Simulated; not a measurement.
Pair distribution function (In-N) of InN (zinc blende; a metastable form), cell In32N32, with the crystal as the starting point, above the temperature where the real material decomposes or loses its volatile element at ambient pressure [in the run: it stayed crystalline; mean temperature 945 K (target 920 K); density 6.48 g/cm³, volume +7 % from the start crystal's; Γ point only, which a denser mesh shifts by -0.5 GPa in pressure and 0.05 eV/Å in forces], from MD at 945 K. All values below come from PBE (plane waves, PAW). Volume per atom 16.50 Å³, mean pressure 0.0 GPa.

```
r (Å) | g(r)
     1.34 |  0.00
     1.38 |  0.00
     1.42 |  0.00
     1.46 |  0.00
     1.50 |  0.00
     1.54 |  0.00
     1.58 |  0.00
     1.62 |  0.00
     1.66 |  0.00
     1.70 |  0.00
     1.74 |  0.00
     1.78 |  0.00
     1.82 |  0.00
     1.86 |  0.00
     1.90 |  0.01
     1.94 |  0.12
     1.98 | ## 0.50
     2.02 | ##### 1.49
     2.06 | ############ 3.36
     2.10 | ##################### 5.74
     2.14 | ########################### 7.51
     2.18 | ############################## 8.40
     2.22 | ############################# 8.02
     2.26 | ####################### 6.36
     2.30 | ################ 4.62
     2.34 | ########### 3.13
     2.38 | ####### 2.00
     2.42 | #### 1.14
     2.46 | ### 0.70
     2.50 | # 0.33
     2.54 | # 0.18
     2.58 |  0.09
     2.62 |  0.04
     2.66 |  0.01
     2.70 |  0.01
     2.74 |  0.01
     2.78 |  0.01
     2.82 |  0.00
     2.86 |  0.00
     2.90 |  0.00
     2.94 |  0.00
     2.98 |  0.00
     3.02 |  0.00
     3.06 |  0.00
     3.10 |  0.00
     3.14 |  0.00
     3.18 |  0.00
     3.22 |  0.00
     3.26 |  0.00
     3.30 |  0.00
     3.34 |  0.00
     3.38 |  0.00
     3.42 |  0.00
     3.46 |  0.00
     3.50 |  0.00
     3.54 |  0.01
     3.58 |  0.01
     3.62 |  0.02
     3.66 |  0.04
     3.70 |  0.08
     3.74 | # 0.15
     3.78 | # 0.22
     3.82 | # 0.38
     3.86 | ## 0.59
     3.90 | ### 0.88
     3.94 | #### 1.24
     3.98 | ###### 1.65
     4.02 | ######## 2.19
     4.06 | ######### 2.61
     4.10 | ########### 3.15
     4.14 | ############# 3.61
     4.18 | ############## 3.81
     4.22 | ############## 3.81
     4.26 | ############## 3.79
     4.30 | ############# 3.50
     4.34 | ########### 3.16
     4.38 | ########## 2.66
     4.42 | ####### 2.09
     4.46 | ###### 1.64
     4.50 | #### 1.10
     4.54 | ### 0.75
     4.58 | ## 0.48
     4.62 | # 0.30
     4.66 | # 0.17
     4.70 |  0.08
     4.74 |  0.04
     4.78 |  0.03
     4.82 |  0.01
     4.86 |  0.01
     4.90 |  0.01
```

### Question
State where the first shell ends and the number of neighbours in it.

### Answer
g is nil from 2.8 to 3.5 Å, so any cut there serves; 4.0 N round each In and 4.0 In round each N in the shell, from n = 4πρ∫r²g(r)dr, with ρ the number density of the neighbouring species alone (half that of all atoms here).
